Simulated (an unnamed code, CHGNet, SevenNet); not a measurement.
# LaF3 (P6₃/mmc, No. 194, 8 atoms in the cell; start mp-8354; a measured phase of this formula has another space group): properties by level of theory

| level (code) | lattice constant a (Å) | lattice parameter c (Å) |
|---|---|---|
| CHGNet 0.3.0 | 4.192 | 7.379 |
| SevenNet-l3i5 | 4.192 | 7.383 |
| PBE-D4 (unnamed code) | [?] | 7.348 |

### Question
Complete the blanks.

### Answer

- PBE-D4 (unnamed code), lattice constant a (Å): 4.176

Caveats: the relaxation could not lower the start's symmetry, so the cell can be a saddle point above a distorted one (CHGNet 0.3.0, SevenNet-l3i5, PBE-D4). The unnamed code's density-functional and Hartree–Fock values are scalar-relativistic unless marked +SOC, with PAW data made under PBE.

The computed numbers hold no vibrational or temperature effects.

A start named mp-… is a Materials Project structure, which need not be a measured phase.
